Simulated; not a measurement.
Take SiC in the zinc blende structure (space group F-43m, No. 216; a = 4.3798 Å) as the base. Axes: x, y, z lie along the cube axes.

Method: PBE, PAW, cutoff 420 eV, no spin-orbit coupling.

One thing is altered: the cell is compressed by 2.00 % along z with no lateral relaxation, atoms relaxed at fixed cell.

### Question
Predict the stress tensor and what it implies for the stiffness.

### Answer
Stress of the strained cell less that of the base (GPa, compression positive):
```
   2.78    0.00    0.00
   0.00    2.78    0.00
   0.00    0.00    7.75
```

Then −Δσ_ii/ε with ε = -0.0200 gives secant stiffness values (nonlinear terms included at this strain): C33 ≈ 387 GPa, C13 ≈ 139 GPa and C23 ≈ 139 GPa.

As a check, the harmonic strain energy −½ V₀ Δσ:ε is 5.1 meV/atom; the computed energy rise is 5.1 meV/atom.

No phonon test of stability was made.
